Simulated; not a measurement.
Step 1 of the relaxation of B on the Mg site in MgB2 (P6/mmm), charge 0: positions (Å) and forces (eV/Å). Calculation: PBE, PAW (plane waves to 420 eV). 4×4×4 shifted k-points, no spin polarisation. The relaxation began from host sites. No random moves were made, so the site's symmetry is held.

```
108
Lattice="9.2264 0.0000 0.0000 0.0000 10.6538 0.0000 0.0000 0.0000 10.5707" Properties=species:S:1:pos:R:3:forces:R:3 pbc="T T T"
B      0.0000     0.0000     0.0000    0.0000    0.0000    0.0000
Mg     1.5377     2.6634     0.0000   -0.0956   -0.1454    0.0000
B      0.0000     1.7756     1.7618    0.0000   -0.2588   -0.0896
B      0.0000     3.5513     1.7618    0.0000   -0.0941   -0.1220
B      1.5377     0.8878     1.7618   -0.2446   -0.1459   -0.0915
B      1.5377     4.4391     1.7618    0.0458    0.0323   -0.0019
Mg     0.0000     0.0000     3.5236    0.0000    0.0000   -0.0547
Mg     1.5377     2.6634     3.5236    0.0192    0.0397    0.0189
B      0.0000     1.7756     5.2854    0.0000   -0.0075    0.0000
B      0.0000     3.5513     5.2854    0.0000    0.0300    0.0000
B      1.5377     0.8878     5.2854   -0.0065   -0.0408    0.0000
B      1.5377     4.4391     5.2854   -0.0502   -0.0017    0.0000
Mg     0.0000     0.0000     7.0472    0.0000    0.0000    0.0547
Mg     1.5377     2.6634     7.0472    0.0192    0.0397   -0.0189
B      0.0000     1.7756     8.8089    0.0000   -0.2588    0.0896
B      0.0000     3.5513     8.8089    0.0000   -0.0941    0.1220
B      1.5377     0.8878     8.8089   -0.2446   -0.1459    0.0915
B      1.5377     4.4391     8.8089    0.0458    0.0323    0.0019
Mg     0.0000     5.3269     0.0000    0.0000    0.0000    0.0000
Mg     1.5377     7.9903     0.0000   -0.0956    0.1454    0.0000
B      0.0000     7.1025     1.7618    0.0000    0.0941   -0.1220
B      0.0000     8.8781     1.7618    0.0000    0.2588   -0.0896
B      1.5377     6.2147     1.7618    0.0458   -0.0323   -0.0019
B      1.5377     9.7659     1.7618   -0.2446    0.1459   -0.0915
Mg     0.0000     5.3269     3.5236    0.0000    0.0000   -0.0023
Mg     1.5377     7.9903     3.5236    0.0192   -0.0397    0.0189
B      0.0000     7.1025     5.2854    0.0000   -0.0300    0.0000
B      0.0000     8.8781     5.2854    0.0000    0.0075    0.0000
B      1.5377     6.2147     5.2854   -0.0502    0.0017    0.0000
B      1.5377     9.7659     5.2854   -0.0065    0.0408    0.0000
Mg     0.0000     5.3269     7.0472    0.0000    0.0000    0.0023
Mg     1.5377     7.9903     7.0472    0.0192   -0.0397   -0.0189
B      0.0000     7.1025     8.8089    0.0000    0.0941    0.1220
B      0.0000     8.8781     8.8089    0.0000    0.2588    0.0896
B      1.5377     6.2147     8.8089    0.0458   -0.0323    0.0019
B      1.5377     9.7659     8.8089   -0.2446    0.1459    0.0915
Mg     3.0755     0.0000     0.0000   -0.1608    0.0000    0.0000
Mg     4.6132     2.6634     0.0000    0.0000   -0.0118    0.0000
B      3.0755     1.7756     1.7618   -0.0657   -0.0244   -0.1038
B      3.0755     3.5513     1.7618   -0.0172    0.0336   -0.0123
B      4.6132     0.8878     1.7618    0.0000   -0.1091   -0.0311
B      4.6132     4.4391     1.7618    0.0000   -0.0047    0.0293
Mg     3.0755     0.0000     3.5236    0.0444    0.0000    0.0091
Mg     4.6132     2.6634     3.5236    0.0000    0.0023    0.0002
B      3.0755     1.7756     5.2854    0.0251    0.0352    0.0000
B      3.0755     3.5513     5.2854    0.0144   -0.0485    0.0000
B      4.6132     0.8878     5.2854    0.0000    0.0206    0.0000
B      4.6132     4.4391     5.2854    0.0000    0.0241    0.0000
Mg     3.0755     0.0000     7.0472    0.0444    0.0000   -0.0091
Mg     4.6132     2.6634     7.0472    0.0000    0.0023   -0.0002
B      3.0755     1.7756     8.8089   -0.0657   -0.0244    0.1038
B      3.0755     3.5513     8.8089   -0.0172    0.0336    0.0123
B      4.6132     0.8878     8.8089    0.0000   -0.1091    0.0311
B      4.6132     4.4391     8.8089    0.0000   -0.0047   -0.0293
Mg     3.0755     5.3269     0.0000   -0.0126    0.0000    0.0000
Mg     4.6132     7.9903     0.0000    0.0000    0.0118    0.0000
B      3.0755     7.1025     1.7618   -0.0172   -0.0336   -0.0123
B      3.0755     8.8781     1.7618   -0.0657    0.0244   -0.1038
B      4.6132     6.2147     1.7618    0.0000    0.0047    0.0293
B      4.6132     9.7659     1.7618    0.0000    0.1091   -0.0311
Mg     3.0755     5.3269     3.5236   -0.0064    0.0000   -0.0077
Mg     4.6132     7.9903     3.5236    0.0000   -0.0023    0.0002
B      3.0755     7.1025     5.2854    0.0144    0.0485    0.0000
B      3.0755     8.8781     5.2854    0.0251   -0.0352    0.0000
B      4.6132     6.2147     5.2854    0.0000   -0.0241    0.0000
B      4.6132     9.7659     5.2854    0.0000   -0.0206    0.0000
Mg     3.0755     5.3269     7.0472   -0.0064    0.0000    0.0077
Mg     4.6132     7.9903     7.0472    0.0000   -0.0023   -0.0002
B      3.0755     7.1025     8.8089   -0.0172   -0.0336    0.0123
B      3.0755     8.8781     8.8089   -0.0657    0.0244    0.1038
B      4.6132     6.2147     8.8089    0.0000    0.0047   -0.0293
B      4.6132     9.7659     8.8089    0.0000    0.1091    0.0311
Mg     6.1509     0.0000     0.0000    0.1608    0.0000    0.0000
Mg     7.6887     2.6634     0.0000    0.0956   -0.1454    0.0000
B      6.1509     1.7756     1.7618    0.0657   -0.0244   -0.1038
B      6.1509     3.5513     1.7618    0.0172    0.0336   -0.0123
B      7.6887     0.8878     1.7618    0.2446   -0.1459   -0.0915
B      7.6887     4.4391     1.7618   -0.0458    0.0323   -0.0019
Mg     6.1509     0.0000     3.5236   -0.0444    0.0000    0.0091
Mg     7.6887     2.6634     3.5236   -0.0192    0.0397    0.0189
B      6.1509     1.7756     5.2854   -0.0251    0.0352    0.0000
B      6.1509     3.5513     5.2854   -0.0144   -0.0485    0.0000
B      7.6887     0.8878     5.2854    0.0065   -0.0408    0.0000
B      7.6887     4.4391     5.2854    0.0502   -0.0017    0.0000
Mg     6.1509     0.0000     7.0472   -0.0444    0.0000   -0.0091
Mg     7.6887     2.6634     7.0472   -0.0192    0.0397   -0.0189
B      6.1509     1.7756     8.8089    0.0657   -0.0244    0.1038
B      6.1509     3.5513     8.8089    0.0172    0.0336    0.0123
B      7.6887     0.8878     8.8089    0.2446   -0.1459    0.0915
B      7.6887     4.4391     8.8089   -0.0458    0.0323    0.0019
Mg     6.1509     5.3269     0.0000    0.0126    0.0000    0.0000
Mg     7.6887     7.9903     0.0000    0.0956    0.1454    0.0000
B      6.1509     7.1025     1.7618    0.0172   -0.0336   -0.0123
B      6.1509     8.8781     1.7618    0.0657    0.0244   -0.1038
B      7.6887     6.2147     1.7618   -0.0458   -0.0323   -0.0019
B      7.6887     9.7659     1.7618    0.2446    0.1459   -0.0915
Mg     6.1509     5.3269     3.5236    0.0064    0.0000   -0.0077
Mg     7.6887     7.9903     3.5236   -0.0192   -0.0397    0.0189
B      6.1509     7.1025     5.2854   -0.0144    0.0485    0.0000
B      6.1509     8.8781     5.2854   -0.0251   -0.0352    0.0000
B      7.6887     6.2147     5.2854    0.0502    0.0017    0.0000
B      7.6887     9.7659     5.2854    0.0065    0.0408    0.0000
Mg     6.1509     5.3269     7.0472    0.0064    0.0000    0.0077
Mg     7.6887     7.9903     7.0472   -0.0192   -0.0397   -0.0189
B      6.1509     7.1025     8.8089    0.0172   -0.0336    0.0123
B      6.1509     8.8781     8.8089    0.0657    0.0244    0.1038
B      7.6887     6.2147     8.8089   -0.0458   -0.0323    0.0019
B      7.6887     9.7659     8.8089    0.2446    0.1459    0.0915
```

The cell's energy here lies 0.078 eV above the relaxed end, reached after 7 steps.
